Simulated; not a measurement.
## monolayer 1H WS2: the defect V_W+V_S

All values below come from PBE, PAW (plane waves to 420 eV). A supercell of 48 sites (4×4×1 repeats of a cell of 3 atoms) was used; the energies come from a 3×3×1 Γ-centred sampling of its zone. Sites at the start: the W site; S 2.42 Å away. These values are not converged in cell size to better than tenths of an eV.  Spin–orbit coupling is left out, which matters for these heavy elements. Each state is the lowest found from its start.

Formation energies E_f are those of the neutral cell. Chemical conditions: S-rich (Δμ(S) = 0.00 eV, Δμ(W) = -2.52 eV; only phases computed here count, gases as isolated molecules at 0 K); W-rich (Δμ(S) = -1.26 eV, Δμ(W) = 0.00 eV; only phases computed here count, gases as isolated molecules at 0 K). Reference phases: S: S8 molecule in a box, W: bcc W.

The name describes the start.

```
charge         moment (μB)  point group  largest move off a lattice site (Å)  E_f, S-rich (eV)  E_f, W-rich (eV)  above the lowest spin state (eV)
------  ------------------  -----------  -----------------------------------  ----------------  ----------------  --------------------------------
0       not spin-polarised           Cs                                 0.76              5.05              6.31                              0.00
0                      0.0           Cs                                 0.76              5.05              6.31                              0.00
```

Point groups are those of the whole cell at tolerances of 0.03 and 0.1 Å ("near" where only the looser one holds); none is given for unsettled states.

Starting moments that weren't kept: charge 0 began with 2 μB and ended with 0.0.

All states together cost very roughly 2.9 core-hours.
